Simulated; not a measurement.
```xyz
4
Lattice="3.8816 0.0000 0.0000 -1.9408 3.3616 0.0000 0.0000 0.0000 6.3956" Properties=species:S:1:pos:R:3 pbc="T T T"
Ga     0.0000     0.0000     0.0029
P      0.0000     0.0000     2.3954
Ga     0.0000     4.4821     3.2007
P      0.0000     4.4821     5.5932
```

Methods: PBE (plane waves to 420 eV, PAW); HSE06 (plane waves to 420 eV, PAW). Geometries and values that name no level are of the first. No spin–orbit coupling; PBE gaps are too small against experiment. Its k-point mesh 9×9×5, Fermi–Dirac width 0.01 eV. HSE06 ran on meshes of its own (6×6×3); its edges and gaps are taken over the mesh and over extra points off it, mostly where PBE has its edges.

Q: Which polytype is this, and how does it compare with the cubic form?

A: GaP 2H (hh), stacking AC, hexagonality 100 %, space group P6_3mc (in a form that need not be the stable one); +9.4 meV/atom against 3C, layer spacing over a = 0.8238 (ideal 0.8165), HSE06 gap 2.08 eV.
